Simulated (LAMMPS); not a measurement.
One dislocation with several potentials (radii follow their cost): a straight 1/2<110> edge dislocation in Al (fcc), in a cylinder whose rim holds the anisotropic elastic field, partials started 3 glide steps apart. K is fitted to the energy stored within a growing radius, and the core energy is that fit's value at a radius of one Burgers vector.

The levels:
- EAM-type AlCu.adp: classical force field (static), pair style adp, file AlCu.adp (LAMMPS); Apostol and Mishin, Phys Rev B 83, 054116 (2011)
- EAM-type Al_mm.eam.fs: classical force field (static), pair style eam/fs, file Al_mm.eam.fs (LAMMPS)
- EAM-type NiAlH_jea.eam.alloy: classical force field (static), pair style eam/alloy, file NiAlH_jea.eam.alloy (LAMMPS); Moody and Baskes, Modell Sim Mater Sci Eng, 3, 289-307 (1995)
- MEAM AlSiMgCuFe.meam: classical force field (static), pair style meam, file AlSiMgCuFe.meam (LAMMPS); Jelinek, Groh, Horstemeyer, Houze, Kim, Wagner, Moitra and Baskes, Phys Rev B, 85, 245102 (2012)
- MEAM MoCoNiVFeAlCr_2nn.meam: classical force field (static), pair style meam, file MoCoNiVFeAlCr_2nn.meam (LAMMPS); Wang, J., Kwon, H., Kim, H.S. et al. A neural network model for high entropy alloy design. npj Comput Mater 9, 60 (2023).

```json
[
 {"potential": "EAM-type AlCu.adp", "K": "43.8 GPa", "core energy": "0.12 eV/Å", "ribbon": "8.1 Å", "critical stress": "-"},
 {"potential": "EAM-type Al_mm.eam.fs", "K": "43.8 GPa", "core energy": "0.15 eV/Å", "ribbon": "6.8 Å", "critical stress": "under about 30 MPa (the held rim's back stress hides the true value)"},
 {"potential": "EAM-type NiAlH_jea.eam.alloy", "K": "43.6 GPa", "core energy": "0.02 eV/Å", "ribbon": "0 Å", "critical stress": "-"},
 {"potential": "MEAM AlSiMgCuFe.meam", "K": "41.4 GPa", "core energy": "0.17 eV/Å", "ribbon": "4.0 Å", "critical stress": "under about 40 MPa (the held rim's back stress hides the true value)"},
 {"potential": "MEAM MoCoNiVFeAlCr_2nn.meam", "K": "43.9 GPa", "core energy": "0.16 eV/Å", "ribbon": "5.4 Å", "critical stress": "-"}
]
```

Caution: a held rim pushes back on a moving core: the critical stresses given here are only upper bounds.

Caution: the potential EAM-type NiAlH_jea.eam.alloy is made for Ni, Ni3Al and hydrogen in them. Its core here has no hcp ribbon and many more under-coordinated atoms than the other four, so its low core energy belongs to a different core structure.
